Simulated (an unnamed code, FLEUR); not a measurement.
A FLEUR input for a self-consistent single point of Ge₃As₄ (P-43m, 7 atoms in the cell) (DFT, PBEsol, all-electron FLAPW (FLEUR), scalar-relativistic valence):

Input of the input generator:

```
Ge3As4 crystal
&input film=f /
10.2445416928 0.0000000000 0.0000000000
0.0000000000 10.2445416928 0.0000000000
0.0000000000 0.0000000000 10.2445416928
1.0
1.0 1.0 1.0

7
32 0.0000000000 0.0000000000 0.5000000000
32 0.5000000000 0.0000000000 0.0000000000
32 0.0000000000 0.5000000000 0.0000000000
33 0.7206900000 0.7206900000 0.7206900000
33 0.7206900000 0.2793100000 0.2793100000
33 0.2793100000 0.2793100000 0.7206900000
33 0.2793100000 0.7206900000 0.2793100000

&comp jspins=1 /
&exco xctyp='PBEs' /
&kpt div1=4 div2=4 div3=4 gamma=t /
&end /
```

```xml
<?xml version="1.0" encoding="UTF-8" standalone="no"?>
<fleurInput fleurInputVersion="0.39">
   <comment>
      Ge3As4 crystal                                                                                      
   </comment>
   <calculationSetup>
      <cutoffs Kmax="3.7" Gmax="14.8" GmaxXC="14.8" numbands="0"/>
      <scfLoop itmax="80" minDistance="0.00001" maxIterBroyd="25" imix="Anderson" alpha="0.05" precondParam="0.0" spinf="2.0"/>
      <coreElectrons ctail="T" frcor="F" kcrel="0" coretail_lmax="0"/>
      <xcFunctional name="PBEs" relativisticCorrections="F"/>
      <magnetism jspins="1"/>
      <soc l_soc="F" theta="0.0" phi="0.0" spav="F"/>
      <expertModes spex="0" secvar="F"/>
      <geometryOptimization l_f="T" forcealpha="1.0" forcemix="BFGS" epsdisp="0.00001" epsforce="0.00001"/>
      <ldaU l_linMix="F" mixParam="0.05" spinf="1.0"/>
   </calculationSetup>
   <cell>
      <bzIntegration valenceElectrons="102.0" mode="hist" fermiSmearingEnergy="0.00499791">
         <kPointListSelection listName="default-1"/>
         <!-- k-points included here -->
         <xi:include xmlns:xi="http://www.w3.org/2001/XInclude" href="kpts.xml"> </xi:include>
      </bzIntegration>
      <!-- symmetry operations included here -->
      <xi:include xmlns:xi="http://www.w3.org/2001/XInclude" href="sym.xml"> </xi:include>
      <bulkLattice scale="1.0">
         <bravaisMatrix>
            <row-1>   10.2445416928000004     0.0000000000000000     0.0000000000000000</row-1>
            <row-2>    0.0000000000000000    10.2445416928000004     0.0000000000000000</row-2>
            <row-3>    0.0000000000000000     0.0000000000000000    10.2445416928000004</row-3>
         </bravaisMatrix>
      </bulkLattice>
   </cell>
   <atomSpecies>
      <species name="Germanium (Ge)" element="Ge" atomicNumber="32">
         <mtSphere radius="2.17" gridPoints="763" logIncrement="0.016"/>
         <atomicCutoffs lmax="8" lnonsphr="6"/>
         <electronConfig flipSpins="F">
            <coreConfig>(1s1/2) (2s1/2) (2p1/2) (2p3/2) (3s1/2) (3p1/2) (3p3/2)</coreConfig>
            <valenceConfig>(4s1/2) (3d3/2) (3d5/2) (4p1/2) (4p3/2)</valenceConfig>
            <stateOccupation state="(4p1/2)" spinUp="0.3333333333333" spinDown="0.3333333333333"/>
            <stateOccupation state="(4p3/2)" spinUp="0.6666666666667" spinDown="0.6666666666667"/>
         </electronConfig>
         <energyParameters s="4" p="4" d="3" f="4"/>
         <lo type="HELO" l="2" n="4" eDeriv="0"/>
      </species>
      <species name="Arsenic (As)" element="As" atomicNumber="33">
         <mtSphere radius="2.17" gridPoints="763" logIncrement="0.016"/>
         <atomicCutoffs lmax="8" lnonsphr="6"/>
         <electronConfig flipSpins="F">
            <coreConfig>(1s1/2) (2s1/2) (2p1/2) (2p3/2) (3s1/2) (3p1/2) (3p3/2)</coreConfig>
            <valenceConfig>(4s1/2) (3d3/2) (3d5/2) (4p1/2) (4p3/2)</valenceConfig>
            <stateOccupation state="(4p1/2)" spinUp="0.5" spinDown="0.5"/>
            <stateOccupation state="(4p3/2)" spinUp="1.0" spinDown="1.0"/>
         </electronConfig>
         <energyParameters s="4" p="4" d="3" f="4"/>
         <lo type="HELO" l="2" n="4" eDeriv="0"/>
      </species>
   </atomSpecies>
   <atomGroups>
      <atomGroup species="Germanium (Ge)">
         <relPos label="                   1">.0000000000 .0000000000 1.000/2.000</relPos>
         <relPos label="                   2">1.000/2.000 .0000000000 .0000000000</relPos>
         <relPos label="                   3">.0000000000 1.000/2.000 .0000000000</relPos>
         <force calculate="T" relaxXYZ="TTT"/>
      </atomGroup>
      <atomGroup species="Arsenic (As)">
         <relPos label="                   4">-.2793100000 -.2793100000 -.2793100000</relPos>
         <relPos label="                   5">-.2793100000 .2793100000 .2793100000</relPos>
         <relPos label="                   6">.2793100000 .2793100000 -.2793100000</relPos>
         <relPos label="                   7">.2793100000 -.2793100000 .2793100000</relPos>
         <force calculate="T" relaxXYZ="TTT"/>
      </atomGroup>
   </atomGroups>
   <output dos="F" band="F" slice="F">
      <checks vchk="F" cdinf="F"/>
      <bandDOS minEnergy="-.5*Htr" maxEnergy="0.5*Htr" sigma="0.015" storeEVData="T"/>
      <vacuumDOS vacdos="F" integ="F" star="F" nstars="0" locx1="0.0" locy1="0.0" locx2="0.0" locy2="0.0" nstm="0" tworkf="0.0"/>
      <unfoldingBand unfoldBand="F" supercellX="1" supercellY="1" supercellZ="1"/>
      <plotting iplot="0" polar="F">
         <plot TwoD="T" vec1="  1.0  0.0  0.0" vec2="  0.0  1.0  0.0" vec3="  0.0  0.0  1.0" zero="  0.0  0.0  0.0" file="plot"/>
      </plotting>
      <chargeDensitySlicing numkpt="0" minEigenval="0.0" maxEigenval="0.0" nnne="0" pallst="F"/>
      <specialOutput eonly="F"/>
      <magneticCircularDichroism mcd="F" energyLo="-10.0" energyUp="0.0"/>
   </output>
  <!-- We include the file relax.xml here to enable relaxations (see documentation) -->
  <xi:include xmlns:xi="http://www.w3.org/2001/XInclude" href="relax.xml"> <xi:fallback/> </xi:include>
</fleurInput>
```

Question: Give the unnamed-code input for the same structure, mesh, smearing and functional.

Answer: One input that does it (others would too):

Unnamed-code input:
```yaml
crystal:
  lattice:
    - [5.42117800, 0.00000000, 0.00000000]
    - [0.00000000, 5.42117800, 0.00000000]
    - [0.00000000, 0.00000000, 5.42117800]
  atoms:
    - { symbol: Ge, position_ang: [0.00000000, 0.00000000, 2.71058900] }
    - { symbol: Ge, position_ang: [2.71058900, 0.00000000, 0.00000000] }
    - { symbol: Ge, position_ang: [0.00000000, 2.71058900, 0.00000000] }
    - { symbol: As, position_ang: [3.90698877, 3.90698877, 3.90698877] }
    - { symbol: As, position_ang: [3.90698877, 1.51418923, 1.51418923] }
    - { symbol: As, position_ang: [1.51418923, 1.51418923, 3.90698877] }
    - { symbol: As, position_ang: [1.51418923, 3.90698877, 1.51418923] }
kpoints:
  mp_grid: { grid: [4, 4, 4] }
hamiltonian:
  xc: pbesol
  pseudopotentials: { paw: { folder: ./paw }, kind: paw }
scf:
  occupations: { method: fermi_dirac, width: 0.136 }
output:
  forces: true
  eigenvalues: true
  stress: true
```

Basis settings and potentials, where a program has them, do not carry over. This input uses DFT, PBEsol, plane waves, PAW files made with PBE.

The starting cell comes from a database of computed structures (which also holds hypothetical and non-ambient phases and stackings), without a prior relaxation at this level. Its lattice was rescaled by a random factor within 2.5 % of one. For this run, on top of that: lattice scaled by 0.98.
